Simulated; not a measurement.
Given:

```xyz
5
Lattice="8.6473 0.0000 0.0000 4.3236 7.4887 0.0000 4.3236 -2.4962 3.7500" Properties=species:S:1:pos:R:3 pbc="T T T"
Cs     0.0000     0.0000     0.0000
Sn     4.3236     2.4962     1.8750
I      4.3236     0.0000     0.0000
I      2.1618     3.7444     0.0000
I      6.4854     3.7444     0.0000
```

No spin polarisation.

The values are results of PBE, no spin-orbit coupling, not measurements. k-mesh 6×6×6 (Γ-centred); smearing 0.05 eV (Fermi–Dirac).

Problem. Predict the pressure (mean of the normal stresses, compression positive).

Solution. 0.37 GPa.

Problem. What band gap does the calculation give?

Solution. 0.36 eV.

Problem. What gap character does the calculation give?

Solution. Direct at T.

With I present, leaving out spin-orbit coupling can change the band edges. The cells carry an imposed strain or load. No phonon test of stability was made. The cell was made from CsSnI$_{3}$ in the cubic perovskite structure (space group Pm-3m, No. 221) by this change: biaxial strain −2.50 %, plane normal [111], relaxed out of plane. Many cubic perovskites are stable only at high temperature; tilts and polar distortions were not tested.
